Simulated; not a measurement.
A structure of (Ti,Al)C alloy cell Al9TiC10 (rock salt start) off equilibrium:

```
CELL_PARAMETERS angstrom
     -4.32424     2.16129    -6.48471
      4.32353     6.48484     2.16237
      4.32346    -6.48510    -2.16147
ATOMIC_POSITIONS crystal
  Ti 0.80303 0.10319 0.70363
  Al 0.90067 0.55109 0.85096
  Al 0.50006 0.25096 0.74989
  Al 0.60105 0.70049 0.89955
  Al 0.20070 0.40053 0.79954
  Al 0.29960 0.85025 0.94890
  Al 0.90017 0.04985 0.35020
  Al 0.60021 0.20025 0.40003
  Al 0.69979 0.64975 0.54997
  Al 0.29942 0.35003 0.44917
  Al 0.39983 0.80015 0.59980
  Al 0.00058 0.49997 0.50083
  Al 0.09903 0.94867 0.64889
  Al 0.69895 0.14951 0.05045
  Al 0.79994 0.59905 0.20011
  Al 0.39933 0.29891 0.09905
  Ti 0.49697 0.74681 0.24638
  Al 0.00040 0.99975 0.00110
  Al 0.09930 0.44947 0.15046
  Al 0.20097 0.90133 0.30111
  C  0.60014 0.45015 0.64954
  C  0.70081 0.90227 0.79902
  C  0.30093 0.60073 0.70018
  C  0.39969 0.05017 0.84906
  C  0.99920 0.74972 0.75012
  C  0.09636 0.19906 0.89755
  C  0.69986 0.39985 0.30046
  C  0.40050 0.55191 0.34835
  C  0.50294 0.99939 0.49964
  C  0.09985 0.69960 0.39914
  C  0.20015 0.15040 0.55086
  C  0.79706 0.85061 0.45036
  C  0.89950 0.29809 0.60165
  C  0.50044 0.50301 0.00293
  C  0.59919 0.94773 0.15098
  C  0.20364 0.65094 0.05245
  C  0.30080 0.10028 0.19988
  C  0.79956 0.34699 0.94707
  C  0.90031 0.79983 0.10094
  C  0.99907 0.24927 0.24982
```

Computed with PBE (plane waves to 420 eV, PAW). Spin–orbit coupling is left out; the runs are not spin-polarised. Its k-point mesh 5×5×5, Fermi–Dirac width 0.05 eV.

### Question
What forces act on the atoms (eV/Å, in the order given), and what is the pressure?

### Answer
```json
[
 {"atom": "Ti1", "Fx": "-0.166", "Fy": "0.016", "Fz": "0.068"},
 {"atom": "Al2", "Fx": "-0.052", "Fy": "0.010", "Fz": "-0.137"},
 {"atom": "Al3", "Fx": "0.007", "Fy": "-0.024", "Fz": "-0.004"},
 {"atom": "Al4", "Fx": "0.081", "Fy": "0.063", "Fz": "0.034"},
 {"atom": "Al5", "Fx": "0.039", "Fy": "-0.029", "Fz": "0.028"},
 {"atom": "Al6", "Fx": "-0.008", "Fy": "-0.044", "Fz": "-0.072"},
 {"atom": "Al7", "Fx": "0.065", "Fy": "-0.031", "Fz": "0.036"},
 {"atom": "Al8", "Fx": "-0.053", "Fy": "-0.012", "Fz": "-0.059"},
 {"atom": "Al9", "Fx": "0.053", "Fy": "0.012", "Fz": "0.059"},
 {"atom": "Al10", "Fx": "0.012", "Fy": "0.089", "Fz": "-0.018"},
 {"atom": "Al11", "Fx": "-0.065", "Fy": "0.031", "Fz": "-0.036"},
 {"atom": "Al12", "Fx": "-0.012", "Fy": "-0.089", "Fz": "0.018"},
 {"atom": "Al13", "Fx": "0.081", "Fy": "-0.010", "Fz": "0.020"},
 {"atom": "Al14", "Fx": "-0.081", "Fy": "-0.063", "Fz": "-0.034"},
 {"atom": "Al15", "Fx": "-0.007", "Fy": "0.024", "Fz": "0.004"},
 {"atom": "Al16", "Fx": "0.052", "Fy": "-0.010", "Fz": "0.137"},
 {"atom": "Ti17", "Fx": "0.166", "Fy": "-0.016", "Fz": "-0.068"},
 {"atom": "Al18", "Fx": "0.008", "Fy": "0.044", "Fz": "0.072"},
 {"atom": "Al19", "Fx": "-0.039", "Fy": "0.029", "Fz": "-0.028"},
 {"atom": "Al20", "Fx": "-0.081", "Fy": "0.010", "Fz": "-0.020"},
 {"atom": "C21", "Fx": "0.075", "Fy": "0.023", "Fz": "0.067"},
 {"atom": "C22", "Fx": "0.033", "Fy": "-0.327", "Fz": "-0.040"},
 {"atom": "C23", "Fx": "-0.063", "Fy": "0.041", "Fz": "0.066"},
 {"atom": "C24", "Fx": "0.071", "Fy": "-0.064", "Fz": "0.009"},
 {"atom": "C25", "Fx": "-0.081", "Fy": "-0.043", "Fz": "-0.072"},
 {"atom": "C26", "Fx": "-0.106", "Fy": "-0.066", "Fz": "-0.338"},
 {"atom": "C27", "Fx": "-0.075", "Fy": "-0.023", "Fz": "-0.067"},
 {"atom": "C28", "Fx": "-0.032", "Fy": "-0.340", "Fz": "-0.008"},
 {"atom": "C29", "Fx": "0.132", "Fy": "-0.051", "Fz": "0.068"},
 {"atom": "C30", "Fx": "0.092", "Fy": "-0.057", "Fz": "0.086"},
 {"atom": "C31", "Fx": "-0.092", "Fy": "0.057", "Fz": "-0.086"},
 {"atom": "C32", "Fx": "-0.132", "Fy": "0.051", "Fz": "-0.068"},
 {"atom": "C33", "Fx": "0.032", "Fy": "0.340", "Fz": "0.008"},
 {"atom": "C34", "Fx": "-0.509", "Fy": "-0.001", "Fz": "-0.052"},
 {"atom": "C35", "Fx": "-0.033", "Fy": "0.327", "Fz": "0.040"},
 {"atom": "C36", "Fx": "0.106", "Fy": "0.066", "Fz": "0.338"},
 {"atom": "C37", "Fx": "0.081", "Fy": "0.043", "Fz": "0.072"},
 {"atom": "C38", "Fx": "0.509", "Fy": "0.001", "Fz": "0.052"},
 {"atom": "C39", "Fx": "-0.071", "Fy": "0.064", "Fz": "-0.009"},
 {"atom": "C40", "Fx": "0.063", "Fy": "-0.041", "Fz": "-0.066"}
]
```

Pressure: -5.15 GPa.
